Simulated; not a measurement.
# YNbN₃ (space group R3c, No. 161; magnetic, with a net moment)

Space group R3c, hexagonal axes (No. 161); a = b = 5.631 Å, c = 14.307 Å, α = β = 90.00°, γ = 120.00°

```csv
atom,site,symmetry,x,y,z
Y,6a,3.,0.0000,0.0000,0.2260
Nb,6a,3.,0.0000,0.0000,0.4964
N,18b,1,0.0694,0.3228,0.0986
```
(The calculation used a cell of 10 atoms; values per cell refer to that cell.)

The values are results of plane-wave PAW DFT at the PBE level (unnamed code 420 eV), without spin-orbit coupling, not measurements. Γ-centred 10×10×10 mesh, Fermi–Dirac width 0.05 eV.

```yaml
volume_per_atom: 13.10 Å³
density: 5.68 g/cm³
band_gap: zero
magnetic_state: magnetic, net moment 1.85 µB per cell of 10 atoms
total_energy: -1911.496 eV/atom (σ→0; compares only within this code and set-up)
```

The crystal is hypothetical: its elements were put on the sites of a known structure type and the cell was relaxed. The magnetic state is the one reached from the starting moments; another order may lie lower, and small cells can't hold many antiferromagnetic ones. No phonon test of stability was made.
